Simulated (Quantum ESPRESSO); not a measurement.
σxx against uniaxial strain in zinc-blende GaN (space group 216): C11 (Quantum ESPRESSO, LDA)

```
CELL_PARAMETERS angstrom
      0.00000     2.23147     2.23147
      2.19800     0.00000     2.23147
      2.19800     2.23147     0.00000
ATOMIC_POSITIONS crystal
  Ga 0.00000 0.00000 0.00000
  N  0.75000 0.75000 0.75000
```

Computed with LDA (PZ), GBRV 1.5 ultrasoft (LDA) pseudopotentials (plane waves; Quantum ESPRESSO). Settings: ecutwfc = 65 Ry; ecutrho = 325 Ry; occupations = smearing; smearing = fd; degauss = 0.000734986 Ry; potentials = {Ga: ga_lda_v1.4.uspp.F.UPF, N: n_lda_v1.2.uspp.F.UPF}; K_POINTS = automatic 14 14 14 0 0 0; conv_thr = 1e-10 Ry. The cell above is the first row's. The rows stretch one cube axis (x) by the strain ε and hold the other two. Stress is positive in tension. In all rows fractional positions and the k mesh are held.

```
ε (%)  σxx (GPa)
-----  ---------
-1.5           ?
-1.0       -2.50
-0.5       -1.06
0.0         0.41
0.5         1.83
1.0         3.22
1.5         4.65
2.0         6.04
```

The 7 complete rows are fitted with a parabola, σxx against ε. Least squares gives σxx = 0.394 + 2.8707·ε - 0.0243·ε². Residuals (row less fit): 0.001, -0.013, 0.016, 0.007, -0.020, 0.005, 0.002; standard error 0.015 (degrees of freedom: 4). The slope at ε = 0, 2.8707 GPa per cent, gives C11 ≈ 100 × 2.8707 = 287 GPa, for the static lattice.

Task: What does the fit predict for σxx at ε = -1.5, and how far is the calculated value from it?

Result: σxx = 0.394 + 2.8707 × (-1.5) - 0.0243 × (-1.5)² = -3.967 GPa. The calculation gives -3.96 GPa, 0.007 GPa above the prediction (0.1 % of the range of σxx in the table). The row lies outside the fitted rows, so this is an extrapolation. From the scatter of the fitted rows alone, a prediction at this place has a standard error of 0.028 GPa, so the miss is 0.3 times that.

Carrying the step between the two nearest rows on in a straight line would have given -3.94, off by 0.02; series whose last step already gives the withheld value aren't shown. The reference cell has the volume at which an earlier scan in this program and functional put its minimum by a fit. This is a metastable polymorph. The runs keep the symmetry of the cell, so they don't test it for distortions. The unstrained cell stands at a pressure of -0.41 GPa, and the constants belong to that pressure. By symmetry this strain leaves no force on the atoms; the largest in the rows is 0.000 eV/Å. Cutoffs and mesh are single choices, not tested for convergence of this quantity. Series with a scatter that would blur these digits, or in which a gap closes, are not shown. Strain series were run only where this level's volume lies within 10 % of a first guess from the measured size.
